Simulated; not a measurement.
Computed paths: interstitial Zn in zinc-blende ZnS, charge state +2

Defect: interstitial Zn in zinc-blende ZnS, charge state +2. Calculation: PBE, PAW (plane waves to 420 eV).

64-site cell at the relaxed PBE lattice, the Γ point alone, smearing 0.01 eV, spin-restricted, no finite-size correction. Static, classical nuclei. The charge state is imposed; whether it is stable for some Fermi level was not computed. Sites that were not tried may lie lower.

Barriers: single points on a 2×2×2 k-point mesh shifted by half a step at the bands' geometries.

| Route | Start site over the lowest site run (eV) | Hop (Å) | Forward barrier (eV) | Backward barrier (eV) | Neighbours at the start | Neighbours at the saddle | Saddle order | Forward, on the band's own sampling (eV) |
|---|---|---|---|---|---|---|---|---|
| one Zn atom jumps by itself | 0.00 | 3.84 | 0.62 | 0.62 | 4 S at 2.35; 6 Zn at 2.89 Å | S at 2.61, 2 S at 2.64, 2 S at 2.69, S at 2.73; 2 Zn at 2.59, Zn at 2.61, Zn at 2.63 Å | not checked, on a symmetry element | 0.65 |

Paths come from nudged elastic bands with a climbing image.  A band can be held on a symmetry element, so unchecked saddle points there may be too high.
